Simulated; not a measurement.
Start of a relaxation of (SiC)6/(AlN)4 zinc blende (110) superlattice on SiC (AlN held in this type, which need not be the stable form):

```xyz
20
Lattice="3.0971 0.0000 0.0000 0.0000 4.3798 0.0000 0.0000 0.0000 15.5334" Properties=species:S:1:pos:R:3 pbc="T T T"
Si     0.0000     0.0000     0.0000
C      1.5485     1.0950     0.0000
Si     1.5485     2.1899     1.5485
C      0.0000     3.2848     1.5485
Si     0.0000     0.0000     3.0971
C      1.5485     1.0950     3.0971
Si     1.5485     2.1899     4.6456
C      0.0000     3.2848     4.6456
Si     0.0000     0.0000     6.1941
C      1.5485     1.0950     6.1941
Si     1.5485     2.1899     7.7426
C      0.0000     3.2848     7.7426
Al     0.0000     0.0000     9.2972
N      1.5485     1.0950     9.2972
Al     1.5485     2.1899    10.8577
N      0.0000     3.2848    10.8577
Al     0.0000     0.0000    12.4183
N      1.5485     1.0950    12.4183
Al     1.5485     2.1899    13.9788
N      0.0000     3.2848    13.9788
```

Method: PBE (plane waves to 420 eV, PAW). Spin–orbit coupling is left out. Its k-point mesh 8×6×2, Fermi–Dirac width 0.01 eV.

Held fixed: cell quantities a, b, angles; free forces relaxed under 0.02 eV/Å.

**Question.** What does it relax into, and how much energy is released?

**Answer.** The energy falls by 0.301 eV, and the end has space group Pmn2_1, which the start had and the run cannot lower.

```xyz
20
Lattice="3.0971 0.0000 0.0000 0.0000 4.3798 0.0000 0.0000 0.0000 15.5230" Properties=species:S:1:pos:R:3 pbc="T T T"
Si     0.0000    -0.0204     0.0126
C      1.5485     1.0264     0.0226
Si     1.5485     2.1244     1.5512
C      0.0000     3.2194     1.5289
Si     0.0000    -0.0632     3.0884
C      1.5485     1.0325     3.1037
Si     1.5485     2.1267     4.6490
C      0.0000     3.2224     4.6338
Si     0.0000    -0.0655     6.1863
C      1.5485     1.0295     6.2086
Si     1.5485     2.1695     7.7249
C      0.0000     3.2163     7.7149
Al     0.0000     0.0509     9.2780
N      1.5485     1.1905     9.2643
Al     1.5485     2.2896    10.8403
N      0.0000     3.3843    10.8725
Al     0.0000     0.0997    12.4202
N      1.5485     1.1944    12.3881
Al     1.5485     2.2408    13.9825
N      0.0000     3.3804    13.9962
```
